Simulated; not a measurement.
# Several settings converged on a (001) slab of TiN (cut from a parent of space group no. 225; 8 atoms in the cell)

```
CELL_PARAMETERS angstrom
      3.01312     0.00000     0.00000
     -3.01312     3.01312     0.00000
      0.00000     0.00000    20.39181
ATOMIC_POSITIONS crystal
  N  0.00000 0.50000 0.44776
  N  0.00000 0.00000 0.34327
  N  0.00000 0.50000 0.65673
  N  0.00000 0.00000 0.55224
  Ti 0.00000 0.00000 0.44776
  Ti 0.00000 0.50000 0.34327
  Ti 0.00000 0.00000 0.65673
  Ti 0.00000 0.50000 0.55224
```

Base method: PBEsol, PAW files made with PBE (plane waves).

Base settings: basis.ecutwfc = 420 eV; kpoints.mp_grid.grid = 12 12 1; hamiltonian.xc = pbesol; hamiltonian.pseudopotentials = {kind: paw} (the program's default PAW files); scf.occupations.method = fermi_dirac; scf.occupations.width = 0.1 eV.

The count of work is k-points × plane waves × bands × iterations; it is no time. Core times come from one kind of shared machine, to one figure; runs under 30 s give none.

**The vacuum**

The mesh stays at the base's, so the ladder's end is converged at best in this setting alone.

Only quantities that move along the ladder and can be compared are tabulated.

```csv
vacuum between outermost atoms (Å),free energy less the last step's (meV/atom),largest difference of a force vector from the last step's (eV/Å),count of work / last
3.0,-74.11,1.234,0.22
4.0,-18.62,0.761,0.24
5.0,-8.17,0.482,0.26
6.0,-3.66,0.260,0.31
7.0,-1.64,0.124,0.34
8.0,-0.76,0.055,0.36
10.0,-0.17,0.011,0.41
12.0,-0.04,0.002,0.46
14.0,0.00,0.000,0.52
17.0,0.01,0.000,0.59
20.0,0.01,0.000,0.67
25.0,0.01,0.000,0.79
30.0,0.00,0.000,1.0
```

Smallest vacuum between outermost atoms (Å) that holds the forces within 0.005 eV/Å of the last step, with all finer ones: 12.0; the step before is off by 0.011 eV/Å.

Smallest vacuum between outermost atoms (Å) that holds the free energy within 2 meV/atom of the last step, with all finer ones: 7.0, at 0.34 of the last step's count of work; the step before is off by 3.7 meV/atom.

**The plane-wave cutoff**

The mesh stays at the base's, so the ladder's end is converged at best in this setting alone.

Only quantities that move along the ladder and can be compared are tabulated.

| basis.ecutwfc | free energy less the last step's (meV/atom) | largest difference of a force vector from the last step's (eV/Å) | count of work / last |
|---|---|---|---|
| 210 eV | 2065.58 | 0.734 | 0.11 |
| 250 eV | 705.58 | 0.296 | 0.16 |
| 295 eV | 161.70 | 0.052 | 0.21 |
| 355 eV | 19.51 | 0.001 | 0.28 |
| 420 eV | 3.01 | 0.001 | 0.35 |
| 505 eV | 0.78 | 0.000 | 0.47 |
| 630 eV | 0.20 | 0.000 | 0.65 |
| 840 eV | 0.00 | 0.000 | 1.0 |

Coarsest basis.ecutwfc that holds the free energy within 0.5 meV/atom of the last step, with all finer ones: 630 eV; the step before is off by 0.78 meV/atom.

Coarsest basis.ecutwfc that holds the forces within 0.005 eV/Å of the last step, with all finer ones: 355 eV, at 0.28 of the last step's count of work; the step before is off by 0.052 eV/Å.

**The depth of the slab**

On a (001) slab of TiN (cut from a parent of space group no. 225; 4 atoms in the cell), and deeper slabs.

Surface energy = (E_slab − N e_bulk)/2A, with e_bulk from the bulk crystal on its finest mesh (511 k-points); errors per atom of slab and bulk, whose meshes differ, grow with N. The bulk cell stands at -11.1 GPa at this level, so the slab is strained in the plane.

The mesh stays at the base's, so the ladder's end is converged at best in this setting alone.

Only quantities that move along the ladder and can be compared are tabulated.

```csv
atoms,unrelaxed surface energy (J/m²),count of work / last,core time / last (rough)
4,1.848,0.043,–
8,1.946,0.11,–
12,1.931,0.25,–
16,1.924,0.42,0.4
20,1.923,0.53,0.5
24,1.927,0.77,0.7
28,1.925,1.0,1
```

Smallest size that holds the unrelaxed surface energy within 0.05 J/m² of the last step, with all finer ones: 8, at 0.11 of the last step's count of work; the step before is off by 0.077 J/m².

On the base run: the starting cell has typed, rounded lattice constants, without a prior relaxation at this level. The slab is cut from that crystal, and its faces are unrelaxed. Its lattice was rescaled by up to half a per cent. Spin polarisation is off, so a magnetic state, if there is one, cannot be reached. In the base run, forces exceed 1 eV/Å.

Keys are those of the program.
